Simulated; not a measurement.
rock salt NaI, (001) cell, on its own PBE lattice.

```
CELL_PARAMETERS angstrom
      4.61741     0.00000     0.00000
      0.00000     4.61741     0.00000
      0.00000     0.00000     6.53000
ATOMIC_POSITIONS crystal
  Na 0.00000 0.00000 0.00000
  I  0.50000 0.50000 0.00000
  Na 0.50000 0.50000 0.50000
  I  0.00000 0.00000 0.50000
```

Values marked by level come from PBE (plane waves to 420 eV, PAW); r2SCAN (plane waves to 500 eV, PAW); PBE with spin-orbit coupling (plane waves to 420 eV, PAW); HSE06 (plane waves to 420 eV, PAW); HSE06 with spin-orbit coupling (plane waves to 420 eV, PAW). Geometries and values that name no level are of the first. Values not marked SOC have no spin–orbit coupling; PBE gaps are too small against experiment. Its k-point mesh 7×7×5, Fermi–Dirac width 0.01 eV. HSE06 ran on meshes of its own (4×4×3); its edges and gaps are taken over the mesh and over extra points off it, mostly where PBE has its edges.

All levels ran on one geometry.

```csv
level,mesh,gap (eV),valence edge over the mean potential (eV),conduction edge (eV)
PBE,7×7×5,3.58,-1.34,2.23
r2SCAN,7×7×5,4.35,-1.67,2.68
HSE06,4×4×3,4.60,-2.04,2.56
PBE+SOC,7×7×5,3.24,-1.01,2.23
HSE06+SOC,4×4×3,4.24,-1.68,2.56
```
